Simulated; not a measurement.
These are PBE (plane waves to 420 eV, PAW) values and carry that method's errors.

Electrostatic potential energy of an electron, averaged over planes parallel to the surface, in eV from the Fermi level, for a constructed model of the (111) surface of fcc Al, a pseudomorphic layer of Zr in the host's stacking (bottom of the slab: a bare face, its two planes held):

(z (Å), V (eV)): (3.67, 4.01); (3.95, 4.01); (4.24, 4.01); (4.52, 4.00); (4.80, 4.00); (5.08, 3.98); (5.37, 3.96); (5.65, 3.90); (5.93, 3.79); (6.21, 3.57); (6.50, 3.11); (6.78, 2.19); (7.06, 0.42); (7.34, -2.91); (7.62, -6.13); (7.91, -7.17); (8.19, -7.30); (8.47, -6.89); (8.75, -4.85); (9.04, -1.59); (9.32, -0.52); (9.60, -2.30); (9.88, -5.60); (10.17, -7.15); (10.45, -7.44); (10.73, -7.16); (11.01, -5.62); (11.30, -2.33); (11.58, -0.55); (11.86, -1.67); (12.14, -4.96); (12.43, -6.99); (12.71, -7.41); (12.99, -7.27); (13.27, -6.17); (13.56, -3.10); (13.84, -0.59); (14.12, -0.78); (14.40, -3.59); (14.69, -6.44); (14.97, -7.31); (15.25, -7.38); (15.53, -6.84); (15.81, -4.54); (16.10, -1.38); (16.38, -0.64); (16.66, -2.74); (16.94, -5.93); (17.23, -7.25); (17.51, -7.47); (17.79, -7.12); (18.07, -5.32); (18.36, -1.96); (18.64, -0.47); (18.92, -1.87); (19.20, -5.21); (19.49, -7.04); (19.77, -7.34); (20.05, -7.03); (20.33, -5.70); (20.62, -2.57); (20.90, -0.58); (21.18, -1.58); (21.46, -5.82); (21.75, -13.64); (22.03, -20.84); (22.31, -23.19); (22.59, -19.48); (22.87, -11.76); (23.16, -4.62); (23.44, -0.58); (23.72, 1.71); (24.00, 3.06); (24.29, 3.84); (24.57, 4.28); (24.85, 4.53); (25.13, 4.66); (25.42, 4.73); (25.70, 4.77); (25.98, 4.79); (26.26, 4.80); (26.55, 4.80)

Slab: 7 atoms, 14.3 Å thick at the start with caps and adatoms; k 15x15x1, smearing 0.1 eV, dipole-corrected; 2 atoms held, the rest relaxed; start symmetry kept, larger cells not searched; no spin, no spin-orbit, no U. In PBE it is, or lies within 0.01 eV a 1x1 cell of, the lowest of the 2 structures of its composition computed so far; subsurface sites and larger cells were not tried.

Q: The surface cell has an area of 7.07 Å². What dipole along the normal does the step between the two vacuum levels imply?

A: the top vacuum level lies 0.80 eV above the bottom one; p = −ε₀ A ΔV (ε₀ = 0.005526 e/(V·Å)) gives -0.03 e·Å a cell.
